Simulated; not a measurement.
Base system: ZnS in the zinc blende structure (space group F-43m, No. 216; a = 5.3569 Å). Axes: x, y, z lie along the cube axes.

The values are results of Kohn–Sham DFT with the PBEsol functional, run with PAW and 420 eV plane waves, spin-orbit coupling left out, earlier PAW set, not measurements.

A first run, uniaxial strain ε_zz = +0.65 %, gives secant values C11 ≈ 110 GPa and C12 ≈ 63 GPa from its stress. A second run applies biaxial strain +2.45 %, plane normal [001], relaxed out of plane.

Q: What does linear elasticity predict for −ε⊥/ε∥ in the second run, and what does the run give?

A: Linear elasticity: 2 C12/C11 = 1.15. The run gives 1.24; any difference comes from nonlinear terms at these strains and numerical noise.

No phonon test of stability was made.
